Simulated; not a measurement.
Take AlAs in the zinc blende structure (space group F-43m, No. 216) as the base.

```
AlAs
1.0
    0.00000     2.86406     2.86406
    2.86406     0.00000     2.86406
    2.86406     2.86406     0.00000
As Al
1 1
Direct
  0.75000   0.75000   0.75000
  0.00000   0.00000   0.00000
```

Cartesian axes are those of the cell as printed.

Calculations: unnamed code, PBE, PAW, cutoff 420 eV, without spin-orbit coupling, earlier PAW set.

Base values:

```
Item                                 Value
---------------------  -------------------
Band gap                           1.50 eV
Valence-band top at Γ  0.00, 0.00, 0.00 eV
```

It is then changed as follows: a pure shear with ε_yz = ε_zy = 0.0277; the atoms relax in the strained cell.

Task: What does the calculation give for the band gap, largest internal atomic displacement, energy relative to the base and valence-band top at Γ after the change?

Result: The band gap falls by 0.388 eV (1.50 eV → 1.12 eV); the largest internal atomic displacement is 0.022 Å; the energy increases by 12 meV/atom; the valence-band top at Γ (three highest levels, from the VBM) goes from 0.00, 0.00, 0.00 eV to 0.00, -0.25, -0.43 eV.

Stability against distortions was not tested.
